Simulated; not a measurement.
Starting structure for the (10-12) surface of hcp Tl in its 1x1 cell, outermost plane spacing 1.39 Å in the ideal cut (one of several cuts of this face).

```
CELL_PARAMETERS angstrom
      3.57896     0.00000     0.00000
      0.00000     8.39917     0.00000
      0.00000     0.00000    28.00000
ATOMIC_POSITIONS crystal
  Tl 0.50000 0.43226 0.28837
  Tl 0.00000 0.75069 0.33817
  Tl 0.00000 0.15990 0.36306
  Tl 0.50000 0.47833 0.41286
  Tl 0.50000 0.88755 0.43776
  Tl 0.00000 0.20598 0.48755
  Tl 0.00000 0.61520 0.51245
  Tl 0.50000 0.93363 0.56224
  Tl 0.50000 0.34285 0.58714
  Tl 0.00000 0.66128 0.63694
  Tl 0.00000 0.07049 0.66183
  Tl 0.50000 0.38893 0.71163
```

All values below come from PBE (plane waves to 420 eV, PAW).

Set-up: 12 atoms, 11.9 Å thick at the start; mesh 11x5x1; 0.1 eV smearing; dipole correction on; all atoms relaxed; symmetry of the start imposed; no spin, no spin-orbit, no U.

Q: Which atoms move most when this structure relaxes, how far, and what energy is gained?

A: the energy falls by 0.050 eV. Moves over a fifth of the largest (Å, atoms counted from 1):

```
atom    Δx     Δy     Δz
----  ----  -----  -----
Tl1   0.00   0.13   0.27
Tl12  0.00  -0.13  -0.27
Tl2   0.00   0.15   0.05
Tl11  0.00  -0.15  -0.05
Tl4   0.00   0.05   0.13
Tl9   0.00  -0.05  -0.13
Tl3   0.00   0.02  -0.09
Tl10  0.00  -0.02   0.09
Tl6   0.00   0.00  -0.08
Tl7   0.00   0.00   0.08
```

Path of the relaxation:

| step | E − E_final (eV) | largest force component (eV/Å) |
|---|---|---|
| 1 | 0.050 | 0.121 |
| 2 | 0.029 | 0.092 |
| 3 | 0.006 | 0.048 |
| 4 | 0.004 | 0.049 |
| 5 | 0.002 | 0.024 |
| 6 | 0.000 | 0.003 |
